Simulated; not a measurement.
Here is the system:

```
HgSe
1.0
    0.00000     3.09306     3.09306
    3.09306     0.00000     3.09306
    3.09306     3.09306     0.00000
Se Hg
1 1
Direct
  0.75000   0.75000   0.75000
  0.00000   0.00000   0.00000
```

No spin polarisation.

The values are results of PBE, spin-orbit coupling left out, not measurements. Settings: 13×13×13 k-points, 0.05 eV Fermi–Dirac smearing.

Problem. Predict the pressure, band gap and space group.

Solution. The pressure is 1.7 GPa and the band gap is zero. The space group is F-43m (No. 216).

Spin-orbit coupling, missing from the scalar runs, can matter with Hg. The cells carry an imposed strain or load. No phonon test of stability was made. The final runs are not spin-polarised. The cell was made from HgSe in the zinc blende structure (space group F-43m, No. 216) by this change: isotropic strain −1.18 %. The zero gap is no mere error of the functional: unstrained zinc blende HgSe is known as a semimetal with inverted bands, whose filled and empty p-like levels touch at Γ by symmetry.
